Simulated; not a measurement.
# Response to strain in Ta

Take Ta in the bcc (W type) structure (space group Im-3m, No. 229; a = 3.2823 Å; relaxed with 0.1 eV smearing) as the base. Axes: x, y, z lie along the cube axes.

Strains are applied to the cell and any free atomic positions relax.

Calculations: unnamed code, PBEsol, PAW, cutoff 420 eV, no spin-orbit coupling.

Candidates:
(a) uniaxial strain ε_zz = −3.00 %
(b) uniaxial strain ε_zz = −1.00 %
(c) uniaxial strain ε_zz = +2.00 %

Notes on the quantities. energy relative to the base: free energy F.

Question: Order them by energy relative to the base, highest first.

Answer: (a) uniaxial strain ε_zz = −3.00 % (+15 meV/atom), (c) uniaxial strain ε_zz = +2.00 % (+6.0 meV/atom), (b) uniaxial strain ε_zz = −1.00 % (+1.6 meV/atom)

Stability against distortions was not tested. All final runs are without spin polarisation.
